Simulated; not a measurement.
Surface energy of the (001) surface of TaAs in its 1x1 cell (cut with top plane As, bottom plane Ta), outermost plane spacing 0.97 Å in the ideal cut, worked from total energies, which count from the potentials' own zero.

Level of theory: PBE (plane waves to 420 eV, PAW).

Set-up: 12 atoms, As6Ta6, 15.6 Å thick at the start; mesh 11x11x1; 0.1 eV smearing; dipole correction on; all atoms relaxed; symmetry of the start imposed; no spin, no spin-orbit, no U.

```csv
quantity,value
"slab, As6Ta6",-88733.6834 eV
"bulk cell, As2Ta2, on the slab's in-plane mesh",-29578.9511 eV
area of one face,11.992 Å²
```

Question: What surface energy follows, as the mean over the slab's two faces?

Answer: the slab holds N = 3 bulk cells, so E(slab) − N·E(bulk) = 3.170 eV. Divided by 2A = 23.98 Å² this is 132.2 meV/Å², and with 1 eV/Å² = 16.02 J/m², γ = 2.12 J/m².
